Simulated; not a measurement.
## A short convergence ladder for MgO (I4mm, 2 atoms in the cell)

```
MgO
1.0
    0.00000     2.09869     2.09869
    2.09869     0.00000     2.09869
    2.09869     2.09869     0.00000
Mg O
1 1
Direct
  0.01191   0.01191   0.98809
  0.50000   0.50000   0.50000
```

Base method: PBE (plane waves, PAW).

Base settings: basis.ecutwfc = 420 eV; kpoints.mp_grid.grid = 10 10 10; hamiltonian.xc = pbe; hamiltonian.pseudopotentials = {kind: paw} (the program's default PAW files); scf.occupations.method = fermi_dirac; scf.occupations.width = 0.02 eV.

**The width of Fermi-Dirac smearing**

The mesh stays at the base's, so the ladder's end is converged at best in this setting alone.

Only quantities that move along the ladder and can be compared are tabulated.

```tsv
scf.occupations.width	free energy less the last step's (meV/atom)	pressure (GPa)
1 eV	-27.31	9.09
0.5 eV	-0.36	6.80
0.2 eV	0.00	6.73
0.1 eV	0.00	6.73
```

Widest scf.occupations.width that holds the free energy within 2 meV/atom of the last step, with all finer ones: 0.5 eV; the step before is off by 27 meV/atom.

Widest scf.occupations.width that holds the pressure within 0.5 GPa of the last step, with all finer ones: 0.5 eV; the step before is off by 2.4 GPa.

On the base run: the starting cell has typed, rounded lattice constants, without a prior relaxation at this level. Its lattice was rescaled by up to half a per cent. One atom was moved a little off its site on purpose. In the base run, with a pressure of about 7 GPa the cell is away from its equilibrium volume at this level. The program's pressure includes its estimate of the finite-basis (Pulay) stress.

Keys are those of the program.
